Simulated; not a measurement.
Reference: HgI$_{2}$ (P4_2/nmc), PBEsol+D3BJ with spin-orbit coupling, rigid bands (plane waves, PAW); axes and stresses refer to this cell.

```xyz
6
Lattice="4.3293 0.0000 0.0000 0.0000 4.3293 0.0000 0.0000 0.0000 11.7609" Properties=species:S:1:pos:R:3 pbc="T T T"
Hg     0.0000     0.0000     5.8805
Hg     2.1647     2.1647     0.0000
I      2.1647     0.0000     1.7534
I      2.1647     0.0000     7.6339
I      0.0000     2.1647     4.1270
I      0.0000     2.1647    10.0075
```

- Seebeck coefficient, n-type 1e19 cm⁻³ = -94 μV/K
- Seebeck coefficient, p-type 1e19 cm⁻³ = 170 μV/K
- hole mass along x = 0.27 mₑ

Q: Change: hydrostatic pressure 10 GPa. What happens to Seebeck coefficient, n-type 1e19 cm⁻³, Seebeck coefficient, p-type 1e19 cm⁻³, hole mass along x?

A: Seebeck coefficient, n-type 1e19 cm⁻³ decreases in size to -82 μV/K; Seebeck coefficient, p-type 1e19 cm⁻³ shrinks to 109 μV/K; hole mass along x decreases to 0.129 mₑ.

Masses are for dilute carriers at 300 K, harmonic means over directions unless an axis is named. Seebeck coefficients are for the stated density at 300 K, with one relaxation time for all states and whether or not that doping can be reached. Stresses and pressures are the targets of the relaxation.  The structure type is held under load, also where the real crystal would transform.

Formula and space group known from diffraction (Crystallography Open Database), not checked to be the room-temperature form: HgI2 (P4_2/nmc). PBEsol with a dispersion correction tends to overbind, so the cell can be several per cent short, in bad cases over ten, which usually narrows a gap: HgI2 (P4_2/nmc).
